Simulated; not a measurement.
C, response to strain

Base system: C in the diamond structure (space group Fd-3m, No. 227; a = 3.554 Å). Axes: x, y, z lie along the cube axes.

Strains are applied to the cell and any free atomic positions relax; under biaxial strain the out-of-plane vector relaxes too.

Method: PBEsol, scalar-relativistic without spin-orbit coupling.

Candidates:
(a) biaxial strain +0.42 %, plane normal [111], relaxed out of plane
(b) biaxial strain +2.50 %, plane normal [111], relaxed out of plane
(c) biaxial strain +2.08 %, plane normal [111], relaxed out of plane
(d) biaxial strain −0.42 %, plane normal [111], relaxed out of plane
(e) biaxial strain −0.83 %, plane normal [111], relaxed out of plane

Notes on the quantities. in-plane stress: mean in-plane stress (compression positive).

Problem. Order them by in-plane stress, lowest first.

Solution. (b) biaxial strain +2.50 %, plane normal [111], relaxed out of plane (-28.4 GPa), (c) biaxial strain +2.08 %, plane normal [111], relaxed out of plane (-24.1 GPa), (a) biaxial strain +0.42 %, plane normal [111], relaxed out of plane (-5.2 GPa), (d) biaxial strain −0.42 %, plane normal [111], relaxed out of plane (+5.5 GPa), (e) biaxial strain −0.83 %, plane normal [111], relaxed out of plane (+11.0 GPa)

No phonon test of stability was made.
